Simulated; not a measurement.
**(MgO)7/(TiN)7 rock salt (110) superlattice on MgO**

A (110) superlattice of 7 layers of MgO and 7 of TiN (both in the rock salt type), in-plane lattice that of MgO; the cell holds Mg7O7Ti7N7. TiN is a metal, and barriers are from its Fermi level to the edges of the other layer.

Computed with PBE (plane waves to 420 eV, PAW). No spin–orbit coupling; the runs are not spin-polarised. Its k-point mesh 12×9×2, Fermi–Dirac width 0.05 eV.

The period is 21.13 Å and the in-plane lattice vector is 3.008 Å. The hole barrier (PBE) is 3.43 eV and the electron barrier (PBE) is 1.04 eV.

```xyz
28
Lattice="3.0078 0.0000 0.0000 0.0000 4.2536 0.0000 0.0000 0.0000 21.1297" Properties=species:S:1:pos:R:3 pbc="T T T"
Mg     0.0000     0.0000     0.0116
O      0.0000     2.1268     0.0139
Mg     1.5039     2.1268     1.5203
O      1.5039     0.0000     1.5301
Mg     0.0000     0.0000     3.0243
O      0.0000     2.1268     3.0198
Mg     1.5039     2.1268     4.5278
O      1.5039     0.0000     4.5278
Mg     0.0000     0.0000     6.0313
O      0.0000     2.1268     6.0358
Mg     1.5039     2.1268     7.5353
O      1.5039     0.0000     7.5255
Mg     0.0000     0.0000     9.0440
O      0.0000     2.1268     9.0417
Ti     1.5039     2.1268    10.7038
N      1.5039     0.0000    10.5869
Ti     0.0000     0.0000    12.1069
N      0.0000     2.1268    12.0866
Ti     1.5039     2.1268    13.5453
N      1.5039     0.0000    13.6073
Ti     0.0000     0.0000    15.0927
N      0.0000     2.1268    15.0927
Ti     1.5039     2.1268    16.6400
N      1.5039     0.0000    16.5780
Ti     0.0000     0.0000    18.0785
N      0.0000     2.1268    18.0988
Ti     1.5039     2.1268    19.4815
N      1.5039     0.0000    19.5984
```
